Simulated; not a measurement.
Surface: beta-cristobalite SiO2(111) with single silanols, 2x2 cell, lowest Si atoms H-capped and held; cell 10.3 x 10.3 Å at 60°; in-plane lattice constant set by hand; about 7 Å thick over the host's atoms, 24 atoms held. Method: PBE-D3(BJ) (plane waves to 420 eV, PAW). Sampling: 1x1x1 k points. The slab states were run without spin polarisation. No spin-orbit coupling. Results hold for this slab, coverage and mesh. All energies are electronic energies at 0 K, without vibrations. Each state was relaxed from one prepared geometry.

One SnCl4 a cell is brought to beta-cristobalite SiO2(111) with single silanols. Relaxed result near the molecule:

```
atom     x (Å)  y (Å)   z (Å)
------  ------  -----  ------
O(50)    7.560  4.072   9.203
H(51)    6.857  3.475   9.524
H(53)   12.815  4.709   9.864
H(55)    9.398  8.263   9.609
Sn(a0)   8.221  5.110  11.381
Cl(a1)   6.483  3.651  11.971
Cl(a2)   8.797  6.014  13.461
Cl(a3)   7.534  7.061  10.262
Cl(a4)  10.216  4.073  10.770
```

Problem. What is the adsorption energy against the free SnCl4 and the slab before, and how much of it is dispersion?

Solution. -0.60 eV (negative: bound); the D3 term gives -0.50 eV of it. Bonds to the surface: O(50)-Sn(a0) 2.50 Å.

The cristobalite slab is an idealised model of a hydroxylated silica surface, not a relaxed bulk phase.
